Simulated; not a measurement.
Abridged output:

```
Pseudopotential: Ca, paw, valence charge 10
Pseudopotential: Cd, paw, valence charge 20
Pseudopotential: As, paw, valence charge 15
Crystal: 5 atoms, lattice volume = 123.768 Å³
Basis set: ecut = 420 eV, 2431 PW (Γ), exchange–correlation on 60×60×100 points (8 copies of the dense FFT grid, shifted against one another)
Bands: 46, of which v1, the nominal top of the filled ones, is band 40 counted from 1 (39 counted from 0)
Symmetry: 12 space group operations
k-points: 50 of 405
Functional: x = pbe(κ = 0.804, μ = 0.2195149727645171), c = pbe(β = 0.06672455060314922)
SCF iter   1: F=—  HF=-28041.045199 eV  |F-HF|=—  |Δ(HF+E_count)|=         —  Δρ=2.24e-3  dr2=1.75e-2  ethr=1.77e-3  ⟨swp⟩=8.6  Hψ=9187  notcnv=0
SCF iter   2: F=—  HF=-28041.043033 eV  |F-HF|=—  |Δ(HF+E_count)|=   2.17e-3  Δρ=1.16e-3  dr2=2.84e-3  ethr=2.19e-5  ⟨swp⟩=1.9  Hψ=2810  notcnv=0  defer=4
SCF 1 converged in 10 iterations: F = -28041.042794 eV  dr2 = 1.17e-10
SCF converged after 10 iterations
Free energy (F): -28041.042794 eV
Internal energy: -28041.042459 eV  (E = F + TS)
E sigma→0 (E₀):  -28041.042626 eV
Entropy (-TS):   -0.000335 eV (-0.067 meV/atom)
Fermi energy:    10.142666 eV
--- Forces (eV/Å), atoms counted from 1 ---
  atom   1  Ca     0.00000000     0.00000000     0.00000000
  atom   2  Cd     0.00000000     0.00000000     0.00178743
  atom   3  Cd     0.00000000    -0.00000000    -0.00178743
  atom   4  As     0.00000000    -0.00000000    -0.00338567
  atom   5  As    -0.00000000     0.00000000     0.00338567
--- Stress (GPa, compression-positive) ---
        0.005996      -0.000000       0.000000
       -0.000000       0.005996      -0.000000
        0.000000      -0.000000       0.007637
  P = ⅓ Tr σ = 0.0065 GPa (0.065 kbar)
```

What was computed, and what are the main results?

CaCd2As2, 5 atoms in the cell, with plane-wave PAW DFT at the PBE level (420 eV), no SOC. The last SCF converged to F = -28041.042794 eV, or -5608.2086 eV per atom, at a pressure of 0.01 GPa. The total energy compares only with runs of the same code, potentials and settings.

Whether these cells are dynamically stable was not tested. The cell is CaCd$_{2}$As$_{2}$ (space group P-3m1, No. 164).
